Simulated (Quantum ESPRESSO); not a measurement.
**Do energy and pressure agree? Two volumes of SnTe (I4mm, 2 atoms in the cell)**

```xyz
2
Lattice="2.2233 -2.2233 3.1442 2.2233 2.2233 3.1442 -2.2233 -2.2233 3.1442" Properties=species:S:1:pos:R:3 pbc="T T T"
Sn     0.0354    -0.0354     0.0000
Te     0.0000    -4.4466     3.1442
```

Method: PBEsol, PSlibrary ultrasoft (PBE) pseudopotentials (plane waves; Quantum ESPRESSO 7.5).

Settings: ecutwfc = 132 Ry; ecutrho = 792 Ry; occupations = smearing; smearing = fermi-dirac; degauss = 0.000734986 Ry; input_dft = pbesol; potentials = {Sn: Sn.pbe-dn-rrkjus_psl.1.0.0.UPF, Te: Te.pbe-n-rrkjus_psl.1.0.0.UPF}; K_POINTS = automatic 3 3 3 0 0 0; conv_thr = 1e-10 Ry; mixing_beta = 0.4. This cutoff ends a ladder whose last two steps agree within 1 meV/atom.

The second cell is the first with its lattice scaled by 0.98, at the same fractional positions.

The starting cell has typed, rounded lattice constants, without a prior relaxation at this level. Its lattice was rescaled by up to half a per cent. One atom was moved a little off its site on purpose.

| cell | volume (Å³/atom) | pressure (GPa) | F less the first cell's (meV/atom) |
|---|---|---|---|
| first | 31.0835 | 0.11 | 0.00 |
| second | 29.2556 | 3.56 | ? |

Question: Estimate the energy of the second cell from the pressures, and the bulk modulus between the two volumes.

Answer: With P = −dF/dV, the trapezoid gives ΔF ≈ −(P₁ + P₂)/2 · ΔV = −(1.835 GPa) · (-1.8279 Å³) = 20.94 meV/atom (1 eV/Å³ = 160.22 GPa). The modulus at fixed fractional positions is B = −ΔP/Δln V = 57 GPa, a mean over the interval; zero pressure lies outside it, so this is not the modulus at equilibrium. P(V) is curved, so the trapezoid lies high by about |ΔV|³·B·(1 + B′)/(12·V̄²) = 0.99 meV/atom for an assumed B′ = 4, which leaves 19.95 meV/atom. The runs gave 20.08 meV/atom, a miss of 0.13 meV/atom. Cases were kept where this miss is small, so the page shows the method and is no test of it.

Left out of this page: 15 runs of the series outside the window shown, repeating another row's setting, or not comparable.
